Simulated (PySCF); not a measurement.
PySCF 2.14.0, HF/def2-tzvp: W(Cl)3(H)3 ([Cl][WH3]([Cl])[Cl]), 7 atoms. The geometry is a generated start, not checked to be a minimum at this level.

| Item | Value |
|---|---|
| task | energy |
| method | hf |
| basis | def2-tzvp |
| mol.max_memory | 7000 MB |
| mf.init_guess | minao (default) |
| mf.DIIS | CDIIS (default) |
| mf.diis_space | 8 (default) |
| mf.conv_tol | 1e-09 (default) |
| effective core potentials | those of the basis set, past Kr |
| basis functions (reference run) | 169 |

```xyz
7

W      0.0577    -0.0759     0.0382
Cl    -2.1589    -0.0965     0.0089
Cl     0.0861     2.0149     0.7802
Cl     0.1445     0.6087    -2.0663
H      0.0498    -1.7329    -0.5345
H      0.0084    -0.6349     1.7002
H      1.8124    -0.0834     0.0733
```

The reference run uses exact four-centre integrals. Each setting ran once; only counts and results are compared.

Settings tried, all else as in the reference:
- density fitting, auxbasis = def2-universal-jfit
- density fitting
- density fitting, auxbasis = autoaux
- COSX exchange (sgx_fit, pjs) with fitted J, mf.with_df.grids_level_i = 1, mf.with_df.grids_level_f = 4
- COSX exchange (sgx_fit, pjs) with fitted J, mf.with_df.grids_level_i = 1, mf.with_df.grids_level_f = 3
- COSX exchange (sgx_fit, pjs) with fitted J, mf.with_df.grids_level_i = 1, mf.with_df.grids_level_f = 2 (default)
- COSX exchange (sgx_fit, pjs) with fitted J, mf.with_df.grids_level_i = 1, mf.with_df.grids_level_f = 1
- density fitting of J alone, exact K

Task: Which of these stay within 1.0 meV/atom in energy of the reference run?

Result: Within it: COSX exchange (sgx_fit, pjs) with fitted J, mf.with_df.grids_level_i = 1, mf.with_df.grids_level_f = 1; COSX exchange (sgx_fit, pjs) with fitted J, mf.with_df.grids_level_i = 1, mf.with_df.grids_level_f = 2 (default); COSX exchange (sgx_fit, pjs) with fitted J, mf.with_df.grids_level_i = 1, mf.with_df.grids_level_f = 3; COSX exchange (sgx_fit, pjs) with fitted J, mf.with_df.grids_level_i = 1, mf.with_df.grids_level_f = 4; density fitting, auxbasis = autoaux; density fitting of J alone, exact K; density fitting. Outside: density fitting, auxbasis = def2-universal-jfit.

```
setting                                                                                                           energy against the reference
----------------------------------------------------------------------------------------------------------------  ----------------------------
COSX exchange (sgx_fit, pjs) with fitted J, mf.with_df.grids_level_i = 1, mf.with_df.grids_level_f = 1                         +0.100 meV/atom
COSX exchange (sgx_fit, pjs) with fitted J, mf.with_df.grids_level_i = 1, mf.with_df.grids_level_f = 2 (default)                −0.22 meV/atom
COSX exchange (sgx_fit, pjs) with fitted J, mf.with_df.grids_level_i = 1, mf.with_df.grids_level_f = 3                          −0.23 meV/atom
COSX exchange (sgx_fit, pjs) with fitted J, mf.with_df.grids_level_i = 1, mf.with_df.grids_level_f = 4                          −0.23 meV/atom
density fitting, auxbasis = autoaux                                                                                             +0.24 meV/atom
density fitting of J alone, exact K                                                                                             −0.25 meV/atom
density fitting                                                                                                                 +0.37 meV/atom
density fitting, auxbasis = def2-universal-jfit                                                                                +24000 meV/atom
```

Total energies are compared; such shifts often cancel in part in energy differences. sgx_fit (COSX, pjs=True) fits J as well, so its difference is the sum of the grid's shift in exchange and the fit's in Coulomb. def2-universal-jfit is made for Coulomb alone and misses functions that exchange needs. No test of the SCF solution's stability was run. Also tried and not ranked: density fitting, auxbasis = def2-universal-jkfit (same energy as a listed run). The tolerance is a choice made for this comparison.
